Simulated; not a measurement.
Abridged unnamed-code output:

```
Pseudopotential: Zn, paw, valence charge 12
Pseudopotential: S, paw, valence charge 6
Crystal: 8 atoms, lattice volume = 161.098 Å³
Basis set: ecut = 420 eV, 3161 PW (Γ), exchange–correlation on 90×90×54 points (8 copies of the dense FFT grid, shifted against one another)
Bands: 44, of which v1, the nominal top of the filled ones, is band 36 counted from 1 (35 counted from 0)
Symmetry: 16 space group operations
k-points: 24 of 96
Functional: x = pbe(κ = 0.804, μ = 0.2195149727645171), c = pbe(β = 0.06672455060314922), warm-up for x = pbe(κ = 0.804, μ = 0.2195149727645171) + 0.25 (exact …
SCF iter   1: F=—  HF=-16890.511668 eV  |F-HF|=—  |Δ(HF+E_count)|=         —  Δρ=1.46e-3  dr2=3.45e-3  ethr=1.77e-3  ⟨swp⟩=14.8  Hψ=5546  notcnv=5
SCF iter   2: F=—  HF=-16890.511639 eV  |F-HF|=—  |Δ(HF+E_count)|=   2.88e-5  Δρ=1.37e-3  dr2=1.72e-3  ethr=4.79e-6  ⟨swp⟩=6.4  Hψ=4282  notcnv=0  defer=30
SCF 1 stopped early in 3 iterations: F = -16890.511270 eV  dr2 = 8.39e-5
Crystal: 8 atoms, lattice volume = 161.098 Å³
Functional: x = pbe(κ = 0.804, μ = 0.2195149727645171) + 0.25 (exact − pbe) at short range (hse, ω = 0.20786987370883472 Å⁻¹), c = pbe(β = 0.06672455060314922); HSE06 as pw.x's `hse` composes it (authors' and Libxc's form: `xc: wpbeh`)
SCF iter   1: F=—  HF=-16893.309392 eV  |F-HF|=—  |Δ(HF+E_count)|=         —  Δρ=2.15e-2  dr2=3.89e-1  ethr=1.17e-6  ⟨swp⟩=9.8  Hψ=6341  notcnv=0
SCF iter   2: F=—  HF=-16893.200576 eV  |F-HF|=—  |Δ(HF+E_count)|=   1.09e-1  Δρ=3.43e-3  dr2=2.62e-2  ethr=1.17e-6  ⟨swp⟩=5.9  Hψ=5138  notcnv=0
SCF 2 stopped early in 6 iterations: F = -16893.216076 eV  dr2 = 4.05e-6
Crystal: 8 atoms, lattice volume = 161.098 Å³
SCF iter   1: F=—  HF=-16893.213532 eV  |F-HF|=—  |Δ(HF+E_count)|=         —  Δρ=1.02e-4  dr2=1.32e-5  ethr=1.18e-6  ⟨swp⟩=5.8  Hψ=2450  notcnv=0
SCF iter   2: F=—  HF=-16893.213531 eV  |F-HF|=—  |Δ(HF+E_count)|=   8.81e-7  Δρ=1.64e-5  dr2=3.35e-6  ethr=3.36e-10  ⟨swp⟩=3.8  Hψ=5136  notcnv=0  defer=5
SCF 3 converged in 4 iterations: F = -16893.213547 eV  dr2 = 2.85e-8
Free energy (F): -16893.213535 eV
Internal energy: -16893.213535 eV  (E = F + TS)
E sigma→0 (E₀):  -16893.213535 eV
Fermi energy:    6.608571 eV
```

Problem. What was computed, and what are the main results?

Solution. ZnS, 8 atoms in the cell, with HSE06/PAW in the unnamed code, no spin-orbit coupling. The last SCF converged to F = -16893.213535 eV, or -2111.6517 eV per atom. The total energy compares only with runs of the same code, potentials and settings.

Single points use the geometry relaxed with PBEsol. Load acts through the strain it causes; cell and atoms are relaxed under it. Stability against distortions was not tested. The cell was made from ZnS (space group P4_2/mnm, No. 136; a hypothetical phase, not in the database extracts checked) by this change: pressure 0.3 GPa.
